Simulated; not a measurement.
Base system: MgTe in the zinc blende structure (space group F-43m, No. 216; a = 6.509 Å). Axes: x, y, z lie along the cube axes.

Computed with Kohn–Sham DFT with the PBE functional, run with PAW and 420 eV plane waves, without spin-orbit coupling.

For the base:

- Electron mass: 0.17 mₑ (at Γ)
- Band gap: 2.33 eV
- Pressure: -0.01 GPa
- Gap character: direct at Γ

One thing is altered: compressive biaxial strain of 1.25 % in the plane normal to [111], as in epitaxy on a mismatched substrate; the out-of-plane cell vector and the atoms relax.

Task: What happens to the out-of-plane strain?

Result: The out-of-plane strain is +0.97 %.

Task: Estimate the effect on the electron mass.

Result: The electron mass becomes 0.16 mₑ out of plane, 0.17 mₑ in plane (at Γ) (base: 0.17 mₑ (at Γ)).

Task: Predict the new band gap.

Result: The band gap grows by 0.01 eV (2.33 eV → 2.34 eV).

Task: What does the calculation give for the pressure after the change?

Result: The pressure (mean of the normal stresses, compression positive) rises by 0.54 GPa (-0.01 GPa → 0.53 GPa).

Task: What happens to the gap character?

Result: The gap character remains direct at Γ.

Spin-orbit coupling, missing from the scalar runs, can matter with Te. Masses are band curvatures over ±0.01 Å⁻¹ around the edge. No phonon test of stability was made. k-point labels follow each cell's own Brillouin zone.
